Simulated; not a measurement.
Ta interstitial in monoclinic HfO2

All values below come from PBE, PAW (plane waves to 420 eV). The supercell holds 96 host sites (2×2×2 repeats of the unit cell), with a 2×2×2 shifted k-point sampling for the final energies. Site at the start: void with 3O nearest, no. 1. Charged cells carry a point-charge image correction with potential alignment at far atoms. Dielectric constants: PBE linear response of the host. Host gap at this level: 4.04 eV. These values are not converged in cell size to better than tenths of an eV. The semilocal functional narrows the gap, so deep levels can fall outside it. Spin–orbit coupling is left out, which matters for these heavy elements. Only the charges +1, 0 and −1 were run, each with its lowest possible spin. Higher positive charges, up to +5, are likely for a Ta interstitial and could be more stable over much or all of the gap; higher spins could also lie lower.

Formation energies E_f are given with the Fermi level at the valence-band maximum. Chemical conditions: O-rich (Δμ(Ta) = -9.90 eV, bounded by Ta2O5 (C2/c); only phases computed here count, gases as isolated molecules at 0 K). Reference phases: Ta: bcc Ta.

The name describes the start; the neighbours show where the added atom ended.

```tsv
charge	moment (μB)	point group	largest move off a lattice site (Å)	O neighbours of the added atom at the end (Å)	image correction with alignment (eV)	E_f, O-rich (eV)
+1	not spin-polarised	C1	0.44	O 2.09, O 2.13, O 2.19, O 2.20, O 2.21, O 2.31, O 2.38	0.42	12.70
0	1.0	C1	0.43	O 2.14, O 2.16, O 2.18, O 2.26, O 2.26, O 2.32	0.00	16.56
−1	not spin-polarised	C1	0.46	O 2.10, O 2.17, O 2.18, O 2.20, O 2.25, O 2.32	-0.29	19.82
```

Point groups are those of the whole cell at tolerances of 0.03 and 0.1 Å ("near" where only the looser one holds); none is given for unsettled states.

Transition levels above the valence-band maximum: ε(+1/0) = 3.86 eV; ε(0/−1) = 3.26 eV. On the lower envelope of these three charges alone, inside the gap: (+1/−1) at 3.56 eV; the neutral state is never the lowest of the three.

Flagged in the runs: a host whose relaxation on this sampling wasn't shown to rest, a strain field that reaches the edge of the cell.
